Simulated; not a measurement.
**How the band gap of BBi (model structure, started from the wurtzite type, P6₃mc, No. 186, 4 atoms in the cell) moves with the method**

No measured value is used here.

| level (code) | value (eV) |
|---|---|
| LDA | 0.15 |
| PBE+SOC | 0.01 (direct) |
| PBEsol+SOC | 0.03 |
| r²SCAN+SOC | 0.08 (direct) |
| HSE06 | 0.64 |
| G0W0@PBEsol | 0.37 |

Computed values are for a static lattice. Levels without +SOC have no spin–orbit coupling; where heavier elements are present it shifts gaps, mostly down, and can invert bands.  LDA, r²SCAN+SOC, HSE06: the gap is read on the k mesh or supercell of the run alone and can be too large. HSE06: PBE+SOC has almost no gap here (0.01 eV), and a hybrid on a coarse mesh can open a false one. G0W0@PBEsol: filled d or f shells below the valence bands can shift G0W0 gaps through exchange with them, which wasn't tested here. G0W0@PBEsol: a quasiparticle level at a band edge is in doubt. Values are at the PBEsol cell. Cutoffs and k meshes differ between the levels. The program's density-functional and Hartree–Fock values are scalar-relativistic unless marked +SOC, with PAW data made under PBE.

A model structure was made by putting elements into a prototype or built by hand; it is no filed structure, need not be a known phase, and can be a saddle point held by its symmetry.

The program is a first-principles code.
